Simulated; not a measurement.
Base system: As in the A7 type structure (space group R-3m, No. 166; layered).

```cif
data_As6
_chemical_formula_sum 'As6'
_space_group_name_H-M_alt 'R-3m :H'
_space_group_IT_number 166
_space_group_name_Hall '-R 3 2"'
_cell_length_a 3.78404
_cell_length_b 3.78404
_cell_length_c 10.10651
_cell_angle_alpha 90.000
_cell_angle_beta 90.000
_cell_angle_gamma 120.000
loop_
_atom_site_label
_atom_site_type_symbol
_atom_site_symmetry_multiplicity
_atom_site_Wyckoff_symbol
_atom_site_fract_x
_atom_site_fract_y
_atom_site_fract_z
_atom_site_occupancy
As1 As 6 c 0.00000 0.00000 0.23031 1
```
(The calculation used a cell of 2 atoms; values per cell refer to that cell.)

All numbers come from PBE-D3(BJ) (PAW, no SOC), earlier PAW set.

Before the change:

The band gap comes out as zero.

Modification: the layers are restacked (two layers a cell, second turned by 180° and shifted by a/√3 the other way, start P6_3/mmc; a/√3 is a third of the long diagonal of a hexagonal layer's cell, and shifts in brackets are in units of the in-plane vectors) and relaxed.

Starting cell:

```
CELL_PARAMETERS angstrom
     -1.89202    -3.27708     0.00000
     -1.89202     3.27708     0.00000
      0.00000     0.00000    -6.73767
ATOMIC_POSITIONS crystal
  As 0.66667 0.33333 0.00000
  As 0.00000 0.00000 0.80906
  As 0.00000 0.00000 0.50000
  As 0.66667 0.33333 0.30906
```

Q: What does the calculation give for the band gap, gap character and energy relative to the base after the change?

A: The band gap changes from zero to 0.44 eV; the gap character (in this cell's own zone, which can be folded) comes out as indirect, K–Γ (80 % along) → Γ–M (69 % along); the energy increases by 0.14 eV/atom (to 0.01 eV only: unlike meshes or grids).

Whether these cells are dynamically stable was not tested. k-point labels follow each cell's own Brillouin zone.
